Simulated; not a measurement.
Input:

```xyz
6
Lattice="4.0594 0.0000 0.0000 -2.0297 3.5155 0.0000 0.0000 0.0000 15.2659" Properties=species:S:1:pos:R:3 pbc="T T T"
I      0.0000     0.0000     1.9255
Hg     0.0000     2.3437     3.8165
I      0.0000     0.0000     5.7074
I      0.0000     0.0000     9.5584
Hg     2.0297     1.1718    11.4494
I      0.0000     0.0000    13.3404
```

No spin polarisation.

The values are results of plane-wave PAW DFT at the PBEsol-D3(BJ) level (unnamed code 420 eV), scalar-relativistic without spin-orbit coupling, not measurements. Γ-centred 13×13×3 mesh, Fermi–Dirac width 0.05 eV.

Question: Predict the band gap and gap character.

Answer: The band gap is 0.37 eV. The gap character (in this cell's own zone, which can be folded) comes out as indirect, K → M.

With Hg and I present, leaving out spin-orbit coupling can shift gaps and masses markedly. Semilocal Kohn–Sham gaps tend to fall short of experiment. The cell is a hypothetical stacking of HgI2 layers with Hg in trigonal prisms of I, not the known tetrahedrally coordinated red phase, so its gap is not that of real HgI2. The relaxation kept the symmetry of its starting cell; stability was not tested.
